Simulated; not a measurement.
A structure of monoclinic HfO2 with Ca and one O vacancy, 48 sites off equilibrium:

```
CELL_PARAMETERS angstrom
     10.32305     0.00000     0.00000
      0.00000    10.42402     0.00000
     -0.89830     0.00000     5.27654
ATOMIC_POSITIONS crystal
  Ca 0.13981 0.23759 0.70555
  Hf 0.13727 0.72943 0.70991
  Hf 0.63800 0.23218 0.70416
  Hf 0.63434 0.72332 0.70443
  Hf 0.36055 0.27205 0.29451
  Hf 0.36401 0.76984 0.29734
  Hf 0.86550 0.27116 0.29065
  Hf 0.86510 0.77165 0.29085
  Hf 0.36195 0.47798 0.79730
  Hf 0.36227 0.98030 0.79636
  Hf 0.86339 0.47876 0.79433
  Hf 0.84373 0.97035 0.78765
  Hf 0.14962 0.01593 0.23384
  Hf 0.14206 0.52135 0.20900
  Hf 0.63424 0.02394 0.20648
  Hf 0.63880 0.51816 0.20732
  O  0.03352 0.58913 0.84895
  O  0.53436 0.08580 0.85069
  O  0.53442 0.58375 0.84924
  O  0.47117 0.40989 0.15001
  O  0.46553 0.91386 0.15579
  O  0.96932 0.41568 0.15404
  O  0.96615 0.91643 0.12463
  O  0.46588 0.33355 0.65404
  O  0.46621 0.83566 0.65436
  O  0.94981 0.33414 0.64628
  O  0.96970 0.85227 0.63835
  O  0.02825 0.15580 0.31082
  O  0.03381 0.66820 0.35045
  O  0.53614 0.16503 0.34934
  O  0.53345 0.66118 0.35014
  O  0.23259 0.38165 0.99526
  O  0.22269 0.87295 0.97964
  O  0.72820 0.37147 0.97621
  O  0.72041 0.86945 0.97332
  O  0.26555 0.12085 0.02858
  O  0.27634 0.63215 0.02725
  O  0.77357 0.12527 0.01974
  O  0.77474 0.63028 0.02727
  O  0.28431 0.11292 0.51708
  O  0.27408 0.62590 0.52991
  O  0.77818 0.11823 0.52682
  O  0.77715 0.62316 0.52629
  O  0.23374 0.38671 0.47560
  O  0.22575 0.87553 0.48469
  O  0.71795 0.37760 0.47057
  O  0.72285 0.87581 0.47646
```

The numbers are results of PBE (plane waves to 420 eV, PAW), not measurements. No spin–orbit coupling. Its k-point mesh 2×2×4, Fermi–Dirac width 0.01 eV.

### Question
What forces act on the atoms (eV/Å, in the order given), and what is the pressure?

### Answer
| atom | Fx | Fy | Fz |
|---|---|---|---|
| Ca1 | 0.198 | 0.272 | -0.109 |
| Hf2 | 0.102 | 0.021 | 0.274 |
| Hf3 | 0.082 | -0.035 | 0.213 |
| Hf4 | 0.052 | 0.048 | 0.273 |
| Hf5 | -0.251 | 0.038 | -0.160 |
| Hf6 | -0.039 | -0.031 | -0.178 |
| Hf7 | 0.021 | 0.021 | -0.050 |
| Hf8 | -0.121 | 0.095 | -0.175 |
| Hf9 | -0.133 | -0.081 | -0.180 |
| Hf10 | -0.034 | 0.002 | -0.064 |
| Hf11 | -0.023 | 0.056 | -0.236 |
| Hf12 | -0.581 | -0.138 | -0.075 |
| Hf13 | 0.227 | -0.137 | 0.279 |
| Hf14 | 0.056 | -0.037 | 0.188 |
| Hf15 | 0.090 | -0.119 | 0.233 |
| Hf16 | 0.102 | 0.071 | 0.152 |
| O17 | -0.117 | -0.031 | -0.014 |
| O18 | -0.134 | 0.015 | -0.045 |
| O19 | -0.099 | -0.063 | -0.011 |
| O20 | 0.158 | 0.057 | 0.027 |
| O21 | 0.176 | 0.071 | 0.022 |
| O22 | 0.014 | 0.015 | 0.017 |
| O23 | 0.303 | 0.216 | -0.197 |
| O24 | 0.135 | -0.033 | 0.026 |
| O25 | 0.150 | -0.111 | 0.028 |
| O26 | 0.263 | -0.286 | 0.084 |
| O27 | 0.210 | 0.141 | 0.047 |
| O28 | -0.005 | -0.001 | -0.041 |
| O29 | -0.075 | -0.008 | 0.005 |
| O30 | -0.158 | 0.027 | -0.068 |
| O31 | -0.154 | 0.046 | -0.046 |
| O32 | -0.067 | -0.132 | -0.002 |
| O33 | -0.203 | -0.012 | 0.050 |
| O34 | -0.158 | -0.071 | 0.040 |
| O35 | -0.036 | -0.085 | -0.006 |
| O36 | -0.188 | -0.025 | -0.084 |
| O37 | 0.103 | 0.076 | -0.089 |
| O38 | 0.204 | 0.075 | -0.116 |
| O39 | 0.066 | 0.040 | -0.060 |
| O40 | 0.040 | 0.108 | 0.024 |
| O41 | 0.106 | -0.067 | -0.012 |
| O42 | 0.109 | -0.037 | -0.042 |
| O43 | 0.106 | -0.069 | -0.092 |
| O44 | -0.098 | -0.019 | 0.080 |
| O45 | -0.105 | 0.020 | 0.091 |
| O46 | -0.178 | 0.054 | 0.076 |
| O47 | -0.118 | 0.045 | -0.077 |

Pressure: 2.10 GPa.
